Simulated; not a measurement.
Response to strain in hypothetical ReO3 type LaBr3

Base system: LaBr₃ in the ReO3 type structure (space group Pm-3m, No. 221; a = 5.885 Å; a hypothetical phase, not in the database extracts checked). Axes: x, y, z lie along the cube axes.

Strains are applied to the cell and any free atomic positions relax; under biaxial strain the out-of-plane vector relaxes too; under stress the whole cell relaxes.

Levels (PAW): PBE (420 eV, without spin-orbit coupling); PBEsol (420 eV, no spin-orbit coupling).

The base cell above is that of PBE; each level relaxes its own structures.

| case | band gap, PBE | band gap, PBEsol |
|---|---|---|
| biaxial strain −1.71 %, plane normal [001], relaxed out of plane | 3.52 eV | 3.47 eV |
| biaxial strain −0.60 %, plane normal [001], relaxed out of plane | 3.43 eV | ? |
| biaxial strain +0.96 %, plane normal [001], relaxed out of plane | 3.27 eV | ? |
| biaxial strain +3.00 %, plane normal [001], relaxed out of plane | 3.03 eV | 3.24 eV |
| biaxial strain −0.90 %, plane normal [111], relaxed out of plane | 3.40 eV | 3.51 eV |
| isotropic strain −4.05 % | 3.64 eV | ? |
| isotropic strain −2.94 % | 3.63 eV | ? |
| isotropic strain +4.35 % | 2.73 eV | 2.95 eV |
| uniaxial strain ε_xx = −1.44 % | 3.43 eV | ? |
| uniaxial strain ε_xx = −0.83 % | 3.41 eV | ? |
| tensor shear ε_xz = +2.18 % | 3.36 eV | 3.49 eV |
| uniaxial stress, 1 GPa tension along z | 3.29 eV | 3.46 eV |

Q: Complete the table.

A: 
- biaxial strain −0.60 %, plane normal [001], relaxed out of plane, band gap, PBEsol: 3.50 eV
- biaxial strain +0.96 %, plane normal [001], relaxed out of plane, band gap, PBEsol: 3.48 eV
- isotropic strain −4.05 %, band gap, PBEsol: 3.54 eV
- isotropic strain −2.94 %, band gap, PBEsol: 3.54 eV
- uniaxial strain ε_xx = −1.44 %, band gap, PBEsol: 3.48 eV
- uniaxial strain ε_xx = −0.83 %, band gap, PBEsol: 3.50 eV

The two levels differ by at most about 0.2 eV. They disagree on the order of biaxial strain −0.60 %, plane normal [001], relaxed out of plane and biaxial strain −1.71 %, plane normal [001], relaxed out of plane and of several more pairs, some of them only 0.01 eV apart.

Stability under load was not tested beyond the relaxation.
